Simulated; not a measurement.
The parent structure is Cs$_{2}$AgBiBr$_{6}$ (space group Fm-3m, No. 225; a = 11.4791 Å). Axes: x, y, z lie along the cube axes.

Level of theory: Kohn–Sham DFT with the PBE functional, run with PAW and 420 eV plane waves, no SOC.

Strains are applied to the cell and any free atomic positions relax; under biaxial strain the out-of-plane vector relaxes too.

One change was made to it. Results:

```csv
quantity,base,after
energy relative to the base (free energy F),0 meV/atom,+0.4 meV/atom
smallest direct gap,2.30 eV,2.28 eV
volume per atom,37.81 Å³,37.52 Å³
```

Q: Which of these changes matches the shifts?
A) biaxial strain −0.75 %, plane normal [001], relaxed out of plane
B) biaxial strain −1.50 %, plane normal [001], relaxed out of plane
C) biaxial strain −3.00 %, plane normal [001], relaxed out of plane

A: A, biaxial strain −0.75 %, plane normal [001], relaxed out of plane. For comparison, the energy relative to the base in the other runs: biaxial strain −3.00 %, plane normal [001], relaxed out of plane gives +8.4 meV/atom; biaxial strain −1.50 %, plane normal [001], relaxed out of plane gives +1.9 meV/atom.

With Bi present, leaving out spin-orbit coupling can change the band edges. No phonon test of stability was made.
